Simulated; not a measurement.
# Point defect Co_Si in 4H silicon carbide

Computed with PBE, PAW (plane waves to 420 eV). A supercell of 256 sites (4×2×2 repeats of a cell of 16 atoms) was used; the energies come from a 2×2×1 shifted sampling of its zone. Site at the start: the Si(k) site. Energies of charged states are corrected for periodic images (point charge plus alignment at distant sites). Dielectric constants: PBE linear response of the host. Host gap at this level: 2.22 eV. Finite-size and sampling errors can reach tenths of an eV here. PBE underestimates the host's gap, which shifts levels and can delocalise carriers. Spin–orbit coupling is left out, and no Hubbard U is applied to the open shells. Each state is the lowest found from its start.

Formation energies E_f are given with the Fermi level at the valence-band maximum. Chemical conditions: C-rich (Δμ(Si) = -0.41 eV, Δμ(Co) = -0.80 eV, bounded by CoSi (P2_13); only phases computed here count, gases as isolated molecules at 0 K); Si-rich (Δμ(Si) = 0.00 eV, Δμ(Co) = -1.40 eV, bounded by fluorite-type CoSi2; only phases computed here count, gases as isolated molecules at 0 K). Reference phases: Co: hcp Co, ferromagnetic, Si: silicon.

Charges with a result: +1, 0, −1, −2. Others weren't obtained, and one of them could lie lower, also by skipping a charge.

```json
[
 {"charge": "+1", "moment (μB)": "not spin-polarised", "largest move off a lattice site (Å)": "0.03", "image correction with alignment (eV)": "0.13", "E_f, C-rich (eV)": "3.47", "E_f, Si-rich (eV)": "4.48", "above the lowest spin state (eV)": "0.00"},
 {"charge": "+1", "moment (μB)": "0.0", "largest move off a lattice site (Å)": "0.03", "image correction with alignment (eV)": "0.13", "E_f, C-rich (eV)": "3.47", "E_f, Si-rich (eV)": "4.48", "above the lowest spin state (eV)": "0.00"},
 {"charge": "0", "moment (μB)": "1.0", "largest move off a lattice site (Å)": "0.06", "image correction with alignment (eV)": "0.00", "E_f, C-rich (eV)": "4.33", "E_f, Si-rich (eV)": "5.33", "above the lowest spin state (eV)": "0.00"},
 {"charge": "0", "moment (μB)": "1.0", "largest move off a lattice site (Å)": "0.06", "image correction with alignment (eV)": "0.00", "E_f, C-rich (eV)": "4.33", "E_f, Si-rich (eV)": "5.33", "above the lowest spin state (eV)": "0.00"},
 {"charge": "−1", "moment (μB)": "2.0", "largest move off a lattice site (Å)": "0.09", "image correction with alignment (eV)": "0.10", "E_f, C-rich (eV)": "5.63", "E_f, Si-rich (eV)": "6.64", "above the lowest spin state (eV)": "0.00"},
 {"charge": "−1†", "moment (μB)": "not spin-polarised", "largest move off a lattice site (Å)": "0.07", "image correction with alignment (eV)": "0.10", "E_f, C-rich (eV)": "–", "E_f, Si-rich (eV)": "–", "above the lowest spin state (eV)": "0.46"},
 {"charge": "−2", "moment (μB)": "3.0", "largest move off a lattice site (Å)": "0.13", "image correction with alignment (eV)": "0.44", "E_f, C-rich (eV)": "7.41", "E_f, Si-rich (eV)": "8.41", "above the lowest spin state (eV)": "0.00"},
 {"charge": "−2", "moment (μB)": "3.0", "largest move off a lattice site (Å)": "0.13", "image correction with alignment (eV)": "0.44", "E_f, C-rich (eV)": "7.41", "E_f, Si-rich (eV)": "8.41", "above the lowest spin state (eV)": "0.00"}
]
```

† A state of higher energy that isn't settled.

Starting moments that weren't kept: charge +1 began with 4 μB and ended with 0.0; charge 0 began with 5 μB and ended with 1.0; charge −1 began with 4 μB and ended with 2.0; charge −2 began with 1 μB and ended with 3.0.

Transition levels above the valence-band maximum: ε(+1/0) = 0.85 eV; ε(0/−1) = 1.31 eV; ε(−1/−2) = 1.77 eV. On the lower envelope of the bound states, inside the gap: (+1/0) at 0.85 eV; (0/−1) at 1.31 eV; (−1/−2) at 1.77 eV.

Flagged in the runs: a host whose relaxation on this sampling wasn't shown to rest.
